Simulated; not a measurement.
Antifluorite Na₂O, treated with HSE06 (PAW).

Settings: plane-wave cutoff 460 eV, 8×8×8 k mesh, Fermi–Dirac smearing 0.01 eV, scalar-relativistic PAW data made under PBE.

A third-order Birch–Murnaghan fit to the energies gives V0 = 13.927 Å³/atom, B0 = 51.7 GPa, B′ = 4.3.

```
V (Å³/atom)  P (GPa)
-----------  -------
13.181             …
13.528          1.60
13.875             …
14.271             …
14.569             …
```

Q: Estimate the withheld pressures from this fit; the answers are the runs' own values.

A: 
- 13.181, P (GPa): 3.20
- 13.875, P (GPa): 0.19
- 14.271, P (GPa): -1.20
- 14.569, P (GPa): -2.12

The formula P = (3/2) B0 (x^(7/3) − x^(5/3)) [1 + (3/4)(B′ − 4)(x^(2/3) − 1)] with x = V0/V meets the computed pressures within 0.01 GPa when these rounded values are put in.

Measured, for comparison: equilibrium volume per atom 14.25 Å³/atom (room temperature, no zero-point or thermal correction; as tabulated in Shukla et al. (1998), arXiv:cond-mat/9803380). Computed (rounded) less measured: equilibrium volume per atom -2.2 %.

The computed numbers hold no vibrational or temperature effects.
